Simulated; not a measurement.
Start of a relaxation of (Al,Ga,In)As alloy cell GaInAs2 (zinc blende start), prepared with a machine-learned potential:

```yaml
crystal:
  lattice:
    - [0.00019, 5.97913, 5.97922]
    - [5.97913, 0.00019, 5.97922]
    - [5.97932, 5.97932, 0.00000]
  atoms:
    - { symbol: In, position: [0.99594, 0.00366, 0.00020] }
    - { symbol: Ga, position: [0.99668, 0.00315, 0.50008] }
    - { symbol: In, position: [0.99783, 0.49783, 0.00217] }
    - { symbol: In, position: [0.99783, 0.49783, 0.50217] }
    - { symbol: Ga, position: [0.50144, 0.00144, 0.99856] }
    - { symbol: Ga, position: [0.50144, 0.00144, 0.49856] }
    - { symbol: Ga, position: [0.50315, 0.49668, 0.00008] }
    - { symbol: In, position: [0.50366, 0.49594, 0.50020] }
    - { symbol: As, position: [0.13682, 0.11286, 0.13638] }
    - { symbol: As, position: [0.13682, 0.11286, 0.61394] }
    - { symbol: As, position: [0.14413, 0.61933, 0.11827] }
    - { symbol: As, position: [0.11933, 0.64413, 0.61827] }
    - { symbol: As, position: [0.60915, 0.13006, 0.13040] }
    - { symbol: As, position: [0.63006, 0.10914, 0.63040] }
    - { symbol: As, position: [0.61286, 0.63682, 0.11394] }
    - { symbol: As, position: [0.61286, 0.63682, 0.63638] }
```

Computed with PBE (plane waves to 420 eV, PAW). Scalar-relativistic, without spin–orbit coupling. Its k-point mesh 4×4×4, Fermi–Dirac width 0.01 eV.

Held fixed: nothing of the cell; free forces relaxed under 0.03 eV/Å.

Question: What does it relax into, and how much energy is released?

Answer: The energy falls by 0.041 eV, and the end has space group Ima2, which the start had and the run cannot lower.

```yaml
crystal:
  lattice:
    - [-0.00179, 5.97589, 5.96250]
    - [5.97589, -0.00179, 5.96250]
    - [5.97410, 5.97410, 0.00000]
  atoms:
    - { symbol: In, position: [0.99992, 0.00054, 0.99977] }
    - { symbol: Ga, position: [0.99962, 0.00041, 0.49998] }
    - { symbol: In, position: [0.99930, 0.49930, 0.00070] }
    - { symbol: In, position: [0.99930, 0.49930, 0.50070] }
    - { symbol: Ga, position: [0.49989, 0.99989, 0.00011] }
    - { symbol: Ga, position: [0.49989, 0.99989, 0.50011] }
    - { symbol: Ga, position: [0.50041, 0.49962, 0.99998] }
    - { symbol: In, position: [0.50054, 0.49992, 0.49977] }
    - { symbol: As, position: [0.13457, 0.11521, 0.13487] }
    - { symbol: As, position: [0.13457, 0.11521, 0.61535] }
    - { symbol: As, position: [0.14076, 0.61957, 0.11984] }
    - { symbol: As, position: [0.11957, 0.64076, 0.61984] }
    - { symbol: As, position: [0.61180, 0.12947, 0.12937] }
    - { symbol: As, position: [0.62947, 0.11180, 0.62937] }
    - { symbol: As, position: [0.61521, 0.63457, 0.11535] }
    - { symbol: As, position: [0.61521, 0.63457, 0.63487] }
```
